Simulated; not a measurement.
Band offset of BeTe/ZnSe (110) on BeTe by the potential line-up, from a (110) superlattice of 7 layers of BeTe and 7 of ZnSe (both in the zinc blende type), in-plane lattice that of BeTe; the cell holds Be7Te7Zn7Se7. Offsets are the edge of ZnSe less that of BeTe.

Levels used, each named beside its values: PBE (plane waves to 420 eV, PAW); r2SCAN (plane waves to 500 eV, PAW); HSE06 (plane waves to 420 eV, PAW); HSE06 with spin-orbit coupling (plane waves to 420 eV, PAW). Geometries and values that name no level are of the first. Values not marked SOC have no spin–orbit coupling. Its k-point mesh 6×4×1, Fermi–Dirac width 0.01 eV. HSE06 ran on meshes of its own (4×3×1, 5×4×5, 4×3×4); its edges and gaps are taken over the mesh and over extra points off it, mostly where PBE has its edges.

```csv
quantity (eV),BeTe,ZnSe
valence edge over the bulk's mean potential (HSE06),0.481,0.907
conduction edge over the same (HSE06),3.182,3.178
```

In the superlattice the mean electrostatic potential energy in ZnSe lies -1.115 eV against that in BeTe (PBE).

Question: Work out the offsets and the type of alignment.

Answer: Valence: 0.907 − (0.481) + (-1.115) = -0.69 eV. Conduction: 3.178 − (3.182) + (-1.115) = -1.12 eV. The junction is type II (staggered).
